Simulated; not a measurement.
Base system: Na2CO3 (space group P6_3/mmc, No. 194; a = 5.2755 Å, c = 6.3551 Å; a cell from a computed database, its experimental status unchecked).

(Cell as relaxed with PBE.)

Levels (PAW): PBE (420 eV, no spin-orbit coupling); r2SCAN (500 eV, without spin-orbit coupling).

Each level relaxes its own structure.

```tsv
base	PBE	r2SCAN
volume per atom	12.76 Å³	12.04 Å³
lattice parameter a	5.276 Å	5.216 Å
band gap	3.18 eV	3.98 eV
```

Modification: cell and atoms relaxed at a pressure of 75 GPa.

```tsv
quantity	PBE	r2SCAN
lattice parameter a	4.845 Å	4.823 Å
band gap	4.72 eV	5.51 eV
valence-band top at Γ (three highest levels, from the VBM)	0.00, -0.82, -2.04 eV	0.00, -0.87, -2.09 eV
```

PBE's lattice parameter a lies 0.022 Å above r2SCAN's (0.5 %); PBE's band gap lies 0.79 eV below r2SCAN's. Neither level is exact; r2SCAN is the comparison here, not a measurement.

From pressure 75 GPa on, the axis ratios lie over 15 % from the base's, so the cell there is far from its starting form. Load acts through the strain it causes; cell and atoms are relaxed under it. Whether these cells are dynamically stable was not tested. Competing high-pressure phases were not computed.
